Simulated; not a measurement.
The reference is HgS in the zinc blende structure (space group F-43m, No. 216; a = 5.992 Å). Axes: x, y, z lie along the cube axes.

All numbers come from Kohn–Sham DFT with the PBE functional, run with PAW and 420 eV plane waves, scalar-relativistic without spin-orbit coupling.

Before the change:

- Volume per atom = 26.89 Å³

It is then changed as follows: tensile biaxial strain of 2.08 % in the plane normal to [111], as in epitaxy on a mismatched substrate; the out-of-plane cell vector and the atoms relax.

Question: Estimate the effect on the volume per atom.

Answer: The volume per atom grows by 0.67 Å³, from 26.89 Å³ to 27.56 Å³.

Question: How does this affect the valley order?

Answer: The valley order (the lowest conduction-band minima on the path, energy above the VBM, named in the base's zone) amounts to Γ 0.02 eV; L along [111] 1.28 eV.

Question: How does this affect the energy relative to the base?

Answer: The energy goes up by 6.4 meV/atom.

With Hg present, leaving out spin-orbit coupling can change the band edges. Stability against distortions was not tested. The final runs are not spin-polarised.
